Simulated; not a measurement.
A 64-atom cell of Si on the C site in diamond, charge 0, off equilibrium (a step of a relaxation). The numbers are results of PBE, PAW (plane waves to 420 eV), not measurements. 2×2×2 shifted k-points, no spin polarisation. The relaxation began from host sites, with small random moves.

```
64
Lattice="7.143 0.000 0.000 0.000 7.143 0.000 0.000 0.000 7.143" Properties=species:S:1:pos:R:3 pbc="T T T"
Si    -0.058    -0.010    -0.014
C      0.040     1.742     1.778
C      0.942     0.876     0.922
C      0.949     2.656     2.676
C      1.840     0.025     1.782
C      1.777     1.731    -0.023
C      2.713     0.904     2.727
C      2.668     2.703     0.947
C     -0.021    -0.036     3.529
C      0.013     1.758     5.409
C      0.885     0.849     4.505
C      0.946     2.682     6.279
C      1.759    -0.050     5.339
C      1.786     1.789     3.580
C      2.640     0.938     6.239
C      2.684     2.673     4.460
C      0.032     3.522     0.008
C     -0.007     5.381     1.731
C      0.900     4.510     0.855
C      0.931     6.271     2.720
C      1.786     3.569     1.794
C      1.757     5.355     0.052
C      2.675     4.463     2.687
C      2.714     6.279     0.853
C      0.001     3.567     3.564
C     -0.017     5.334     5.410
C      0.936     4.455     4.505
C      0.873     6.302     6.228
C      1.785     3.574     5.349
C      1.783     5.359     3.563
C      2.692     4.410     6.272
C      2.658     6.207     4.501
C      3.513    -0.011     0.009
C      3.580     1.784     1.786
C      4.503     0.848     0.884
C      4.459     2.676     2.686
C      5.321     0.033     1.752
C      5.384     1.830    -0.030
C      6.212     0.848     2.669
C      6.285     2.652     0.933
C      3.569     0.001     3.563
C      3.572     1.795     5.357
C      4.451     0.922     4.414
C      4.501     2.693     6.296
C      5.320     0.044     5.342
C      5.353     1.788     3.564
C      6.199     0.912     6.225
C      6.255     2.715     4.512
C      3.571     3.574    -0.009
C      3.570     5.366     1.788
C      4.522     4.449     0.903
C      4.522     6.236     2.667
C      5.352     3.577     1.781
C      5.340     5.349     0.057
C      6.254     4.455     2.738
C      6.307     6.260     0.909
C      3.575     3.563     3.573
C      3.568     5.349     5.357
C      4.472     4.469     4.466
C      4.474     6.193     6.234
C      5.359     3.563     5.356
C      5.362     5.358     3.579
C      6.269     4.458     6.194
C      6.204     6.289     4.463
```

Which atoms (counted from 1) feel the largest forces, and how much energy is released by the end of this relaxation?


```tsv
atom	Fx	Fy	Fz	size (eV/Å)
C56	-11.42	-9.38	8.79	17.20
C28	7.49	-9.52	-6.01	13.52
C47	-5.35	6.54	-5.44	10.04
C3	3.65	4.41	3.45	6.69
Si1	3.54	5.65	-0.41	6.68
C35	-2.93	2.83	-1.13	4.23
```
Relaxation lowers the energy by 7.62 eV.
